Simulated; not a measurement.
# InAs, thickness series

The reference is InAs in the zinc blende structure (space group F-43m, No. 216; a = 6.1866 Å). Axes: x, y, z lie along the cube axes.

Free-standing slabs (2 atom(s) a layer) normal to [110] with 15 Å of vacuum; in-plane cell held at bulk.

All numbers come from an electronic-structure code, PBE, PAW, cutoff 420 eV, no spin-orbit coupling, earlier PAW set.

Notes on the quantities. excess energy per area of both faces: slab less bulk energy over the cell's area: twice a surface energy; uncertain by up to 0.08 J/m²; layer's space group: with vacuum.

```tsv
change	thickness between the outermost nuclei	excess energy per area of both faces	shortest interatomic distance	gap character	layer's space group
base	–	–	2.679 Å	–	–
1 layer	–	–	2.497 Å	–	Pmm2 (No. 25)
2 layers	2.75 Å	0.72 J/m²	2.623 Å	indirect, Γ → Γ–Z (83 % along)	Pmn2_1 (No. 31)
3 layers	4.87 Å	0.96 J/m²	2.653 Å	indirect, Γ → X	Pmm2 (No. 25)
4 layers	7.12 Å	0.87 J/m²	2.646 Å	direct at Γ	Pmn2_1 (No. 31)
5 layers	9.25 Å	?	2.646 Å	direct at Γ	Pmm2 (No. 25)
6 layers	11.47 Å	0.9 J/m²	2.648 Å	direct at Γ	Pmn2_1 (No. 31)
7 layers	13.64 Å	0.9 J/m²	2.646 Å	direct at Γ	Pmm2 (No. 25)
```

Task: Some entries are withheld; estimate them.

Result: 
- 5 layers, excess energy per area of both faces: 0.90 J/m²

The excess energy carries the mismatch between the slab's and the bulk's meshes. No phonon test of stability was made. The final runs are not spin-polarised. k-point labels follow each cell's own Brillouin zone.
